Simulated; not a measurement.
# A computed series for W: point defects

Start from an 8-atom supercell of W in the bcc (W type) structure (space group Im-3m, No. 229) at its relaxed geometry.

```
CELL_PARAMETERS angstrom
     -3.15430     3.15430     3.15430
      3.15430    -3.15430     3.15430
      3.15430     3.15430    -3.15430
ATOMIC_POSITIONS crystal
  W  0.00000 0.00000 0.00000
  W  0.00000 0.00000 0.50000
  W  0.00000 0.50000 0.00000
  W  0.00000 0.50000 0.50000
  W  0.50000 0.00000 0.00000
  W  0.50000 0.00000 0.50000
  W  0.50000 0.50000 0.00000
  W  0.50000 0.50000 0.50000
```

One neutral defect a cell, atoms relaxed at fixed cell.

The values are results of PBEsol (PAW, spin-orbit coupling left out), not measurements.

Candidates:
(a) Li interstitial (started 1.58 Å from the nearest host atom)
(b) I on a W site
(c) H interstitial (started 1.58 Å from the nearest host atom)
(d) Ir on a W site

Base values:

```
Item         Value
--------  --------
Pressure  -0.3 GPa
```

**Question.** Order them by pressure, lowest first.

**Answer.** (d) Ir on a W site (-2.6 GPa), (c) H interstitial (started 1.58 Å from the nearest host atom) (6.9 GPa), (b) I on a W site (11.2 GPa), (a) Li interstitial (started 1.58 Å from the nearest host atom) (25.7 GPa)

The cell is small, so the values are those of an ordered compound at a high defect concentration; dilute-limit values will differ. All final runs are without spin polarisation.
